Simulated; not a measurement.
# How the band gap of AlO3 (C2, No. 5, 8 atoms in the cell; start mp-2646975) moves with the method

No measured value is used here.

```tsv
level (code)	value (eV)
LDA	2.39 (indirect)
PBE	2.50 (indirect)
PBEsol	?
r²SCAN	2.94 (indirect)
dielectric-dependent PBEsol hybrid	5.22 (indirect)
HSE06	4.36 (indirect)
PBE0	5.13 (indirect)
r²SCAN0	?
```

### Question
What belongs in the gaps?

### Answer

- PBEsol, value (eV): 2.46 (indirect)
- r²SCAN0, value (eV): 5.47 (indirect)

Computed values are for a static lattice.  The dielectric-dependent PBEsol hybrid took an exact-exchange fraction of 0.263 (1/ε∞ as computed). Values are at the PBEsol cell. Cutoffs and k meshes differ between the levels. The program's density-functional and Hartree–Fock values are scalar-relativistic unless marked +SOC, with PAW data made under PBE.

A start named mp-… is a Materials Project structure, which need not be a measured phase.
